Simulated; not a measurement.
Relaxation of the outer planes of the (010) surface of C54 TiSi2 (indices of the primitive cell; the normal is the middle-length axis of the conventional orthorhombic cell) in its 1x1 cell (cut with top plane Si, bottom plane Si), outermost plane spacing 0.72 Å in the ideal cut.

Computed with PBE (plane waves to 420 eV, PAW).

Set-up: 15 atoms, Si10Ti5, 9.7 Å thick at the start (thin: gaps and levels are the slab's own); mesh 9x9x1; 0.1 eV smearing; dipole correction on; all atoms relaxed; held to the start's symmetry, so lower structures may exist; no spin, no spin-orbit, no U.

```csv
plane,atoms,bulk spacing to the next (Å),relaxed spacing (Å),change (%),rumpling (Å)
1,Si,0.719,(withheld),(withheld),0.00
2,Ti,0.719,0.641,-10.8,0.00
```

Complete the blanks.


- 1, relaxed spacing (Å): 0.587
- 1, change (%): -18.3
